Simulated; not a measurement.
Cell and atoms of amorphous gallium oxide (Ga₄₀O₆₀):

```
Ga2O3
1.0
   10.64298    -0.11396    -0.07716
   -0.11396    10.64823    -0.07641
   -0.07716    -0.07641    10.68899
Ga O
40 60
Direct
  0.54674   0.70609   0.75273
  0.82742   0.24861   0.90346
  0.19093   0.06204   0.47556
  0.24180   0.71186   0.83198
  0.13359   0.27634   0.66053
  0.63168   0.05820   0.32759
  0.60705   0.16785   0.08536
  0.19146   0.77623   0.14836
  0.93302   0.01964   0.19044
  0.98972   0.82781   0.37830
  0.33333   0.07591   0.20572
  0.11771   0.42627   0.88633
  0.32181   0.32192   0.39875
  0.52453   0.00273   0.85036
  0.81701   0.28316   0.21258
  0.00342   0.38317   0.37391
  0.08695   0.23043   0.07182
  0.46510   0.82022   0.26830
  0.56444   0.39785   0.88727
  0.32820   0.20814   0.92993
  0.73840   0.48616   0.70757
  0.46892   0.65346   0.03343
  0.32902   0.48766   0.66748
  0.80335   0.56497   0.39332
  0.66744   0.30575   0.45891
  0.75114   0.75650   0.16358
  0.97098   0.86419   0.68164
  0.26607   0.75573   0.52602
  0.26441   0.98017   0.73009
  0.55211   0.46435   0.22826
  0.92202   0.66630   0.87814
  0.45071   0.21111   0.63627
  0.03093   0.58827   0.62266
  0.05682   0.93152   0.92870
  0.23694   0.49483   0.19240
  0.67441   0.94665   0.63859
  0.76594   0.95079   0.93914
  0.96145   0.56872   0.12504
  0.53835   0.66534   0.48223
  0.88241   0.10923   0.49162
  0.57345   0.75365   0.14260
  0.30561   0.09756   0.61123
  0.75064   0.11143   0.21256
  0.19160   0.38789   0.05526
  0.38915   0.43127   0.27661
  0.84465   0.97781   0.61471
  0.55339   0.07062   0.69044
  0.25026   0.14972   0.07520
  0.86896   0.27477   0.42227
  0.17263   0.89065   0.46245
  0.26291   0.53492   0.82550
  0.50146   0.12754   0.22285
  0.03001   0.56204   0.96302
  0.09344   0.97889   0.76199
  0.49254   0.25431   0.97277
  0.65930   0.34239   0.28583
  0.26970   0.15022   0.35118
  0.10742   0.62107   0.21141
  0.95550   0.52179   0.47167
  0.70889   0.46158   0.53680
  0.62277   0.56243   0.81849
  0.39464   0.73020   0.40545
  0.01538   0.05543   0.03600
  0.16674   0.39036   0.32918
  0.27037   0.34624   0.56930
  0.71746   0.34148   0.80193
  0.04864   0.41984   0.70947
  0.20085   0.26067   0.82515
  0.81704   0.90385   0.10072
  0.61964   0.77673   0.59739
  0.20477   0.59880   0.56632
  0.73562   0.28878   0.05047
  0.07238   0.71312   0.75938
  0.64071   0.87155   0.80975
  0.32752   0.65025   0.13510
  0.92560   0.99387   0.36707
  0.86578   0.60140   0.72364
  0.69350   0.12689   0.48206
  0.44755   0.35080   0.74817
  0.84451   0.71800   0.31024
  0.62391   0.59100   0.34653
  0.05916   0.15482   0.54978
  0.31163   0.81811   0.69161
  0.80750   0.08862   0.84985
  0.54222   0.49691   0.05426
  0.60367   0.01436   0.00175
  0.98508   0.30692   0.94744
  0.88816   0.45602   0.24270
  0.05718   0.86744   0.21899
  0.42812   0.73027   0.88505
  0.32734   0.90124   0.20106
  0.17702   0.81320   0.97251
  0.58985   0.89917   0.36175
  0.90319   0.84611   0.86160
  0.45996   0.59779   0.62329
  0.48889   0.27706   0.48095
  0.97391   0.76132   0.53934
  0.98397   0.21335   0.21174
  0.82695   0.64851   0.04516
  0.35653   0.03720   0.86850
```

Methods: PBE, scalar-relativistic without spin-orbit coupling; r2SCAN, scalar-relativistic without spin-orbit coupling; HSE06, scalar-relativistic without spin-orbit coupling. Neutral PBE cell, which sets geometry, pressure and energy: sampling: a 2×2×2 Γ-centred mesh; Fermi-Dirac width 0.02 eV; no spin polarisation. Exact exchange is cut at the faces of this 11 Å cell, which leaves hybrid gaps a finite-size error.

The cell was made by melting and quenching with the CHGNet potential and then relaxed with DFT. O atoms were pushed apart during the dynamics, to hinder bonds among them. The hot cell started wider than the set density and was brought back towards it in steps. It is the lowest in DFT energy of 4 quenches. It is a model cell: composition and starting density were chosen by hand, and all elements were melted together. No dispersion term was used. A short ab initio anneal came between quench and relaxation. Cooling ran many orders faster than in experiment, which tends to leave more defects and strain. Values belong to this one cell and scatter from quench to quench. Volume and shape were free in the relaxation.

Task: Give the pressure, the energy against reference phases and the spacing of the highest filled and lowest empty levels.

Result: 
The pressure on a 2×2×2 Γ-centred mesh is 0.11 GPa. The largest force and stress component on that mesh (the relaxation ran on the zone centre alone) is 0.04 eV/Å and 0.1 GPa, the energy relative to beta Ga2O3 (lowest mix at this level among the phases computed, not always the ambient ones) is 0.127 eV/atom and the level gap on a 2×2×2 Γ-centred mesh (PBE) is 1.38 eV. The level gap at the zone centre (PBE) comes out as 1.38 eV. The level gap at the zone centre (r2SCAN) is 1.92 eV, the level gap at the zone centre (HSE06) is 3.07 eV and the distance between the nearest levels spread over more than a fifth of the atoms or a third of the atoms of their main element (six at least) (PBE, zone centre) is 1.85 eV.

Task: At PBE and the zone centre, how localised are the states just below and above the Fermi level (participation number: the atoms over which a state spreads)?

Result: The highest filled state is spread over 2.2 atoms' worth, largest on O84, with weights by element (charge in smoothed Voronoi cells) O 0.95, Ga 0.05. The lowest empty state is spread over 89.5 atoms' worth, largest on Ga36, with weights by element (charge in smoothed Voronoi cells) O 0.51, Ga 0.49.

At PBE the levels at the filled edge of the gap are localised (band-tail or defect states), and the nearest spread-out levels lie 1.9 eV apart at the zone centre.

Bonds are counted up to Ga-Ga 2.68 Å, Ga-O 2.34 Å, O-O 1.58 Å. Two cations that share two anions don't count as bonded, nor two that share one unless they lie closer than Ga-Ga 2.61 Å.

Added carriers, by PBE, scalar-relativistic without spin-orbit coupling on the zone centre alone. Charged cells keep the cell fixed and stand in a uniform background, with no image correction, at a width of 0.01 eV; where the count is odd the moment is locked at 1 μB, unless the neutral cell bore moments. Each starts from the undistorted neutral geometry alone. PBE's self-interaction favours spread-out carriers, so it can miss traps that a hybrid finds.

Task: What happens at PBE when the cell takes an extra electron and the atoms relax?

Result: Relaxation lowers the charged cell by 0.01 eV. The largest moves are O81 0.01 Å, O41 0.01 Å, O62 0.01 Å, O100 0.01 Å. The level that holds the added charge spreads over 89.3 atoms' worth, most on Ga36 (weight 0.02): a carrier spread over the cell. No bond crosses its cut-off with a change of over 0.15 Å (metal-metal contacts aside). Made neutral again at that geometry, the cell lies +0.01 eV from the neutral start.

Task: What happens at PBE when the cell takes a hole and the atoms relax?

Result: Relaxation lowers the charged cell by 0.31 eV. The largest moves are O84 0.54 Å, O86 0.32 Å, O93 0.29 Å, Ga36 0.24 Å. The level that was emptied spreads over 2.8 atoms' worth, most on O84 (weight 0.48): a localised (trapped) carrier, which neighbours of that atom can share. No bond crosses its cut-off with a change of over 0.15 Å (metal-metal contacts aside). Made neutral again at that geometry, the cell lies +0.97 eV from the neutral start (a closed shell was imposed there, with levels 0.08 eV apart, so this is an upper bound).
